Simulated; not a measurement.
The starting structures come from a database of crystals and need not be the phases stable at ambient conditions.

## Evanescent states of RbP(HO2)2 (I-42d, not sure to be the ambient phase, 16 atoms a cell, 13.1 Å³ an atom) along the normal of (110)

Method: PBEsol (plane waves, PAW).

Symmetry holds the hydrogens midway between their two oxygens; in the real paraelectric crystal they are disordered over off-centre sites. The gap is the functional's own. No spin-orbit coupling. Mid-gap values are interpolated on the energy grid.

Energies count from the valence-band top; κ is the least over a 6×6 mesh across the current.

```json
[
 {"E (eV)": "0.12", "κ (1/Å)": "0.349", "where": "off Γ"},
 {"E (eV)": "0.38", "κ (1/Å)": "0.474", "where": "off Γ"},
 {"E (eV)": "0.62", "κ (1/Å)": "0.508", "where": "Γ"},
 {"E (eV)": "0.88", "κ (1/Å)": "0.517", "where": "Γ"},
 {"E (eV)": "1.12", "κ (1/Å)": "0.522", "where": "Γ"},
 {"E (eV)": "1.38", "κ (1/Å)": "…", "where": "Γ"},
 {"E (eV)": "1.62", "κ (1/Å)": "0.522", "where": "Γ"},
 {"E (eV)": "1.88", "κ (1/Å)": "…", "where": "Γ"},
 {"E (eV)": "2.12", "κ (1/Å)": "…", "where": "Γ"},
 {"E (eV)": "2.38", "κ (1/Å)": "…", "where": "Γ"},
 {"E (eV)": "2.62", "κ (1/Å)": "…", "where": "Γ"},
 {"E (eV)": "2.88", "κ (1/Å)": "…", "where": "Γ"},
 {"E (eV)": "3.12", "κ (1/Å)": "…", "where": "Γ"},
 {"E (eV)": "3.38", "κ (1/Å)": "…", "where": "Γ"},
 {"E (eV)": "3.62", "κ (1/Å)": "…", "where": "Γ"},
 {"E (eV)": "3.88", "κ (1/Å)": "…", "where": "Γ"},
 {"E (eV)": "4.12", "κ (1/Å)": "…", "where": "Γ"},
 {"E (eV)": "4.38", "κ (1/Å)": "0.352", "where": "Γ"},
 {"E (eV)": "4.62", "κ (1/Å)": "0.316", "where": "Γ"},
 {"E (eV)": "4.88", "κ (1/Å)": "0.272", "where": "Γ"},
 {"E (eV)": "5.12", "κ (1/Å)": "0.215", "where": "Γ"},
 {"E (eV)": "5.38", "κ (1/Å)": "0.129", "where": "Γ"}
]
```

Question: Some entries are withheld; supply them.

Answer: 
- 1.38, κ (1/Å): 0.523
- 1.88, κ (1/Å): 0.519
- 2.12, κ (1/Å): 0.513
- 2.38, κ (1/Å): 0.505
- 2.62, κ (1/Å): 0.495
- 2.88, κ (1/Å): 0.483
- 3.12, κ (1/Å): 0.468
- 3.38, κ (1/Å): 0.451
- 3.62, κ (1/Å): 0.432
- 3.88, κ (1/Å): 0.409
- 4.12, κ (1/Å): 0.382
